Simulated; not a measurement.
# GaAs (model structure, within 0.1 Å of P6₃/mmc, No. 194, 8 atoms in the cell; a slightly distorted NiAs type, not the zincblende ground state): properties by level of theory

| level (code) | equilibrium volume per atom (Å³/atom) | enthalpy of formation (eV/atom) |
|---|---|---|
| PBE | 19.80 | 0.002 |
| PBEsol | 18.83 | -0.019 |
| PBE-D3(BJ) | 18.95 | -0.021 |

The program's density-functional and Hartree–Fock values are scalar-relativistic unless marked +SOC, with PAW data made under PBE.

The computed numbers hold no vibrational or temperature effects.

A model structure was made by putting elements into a prototype or built by hand; it is no filed structure, need not be a known phase, and can be a saddle point held by its symmetry.

The program is a first-principles code.
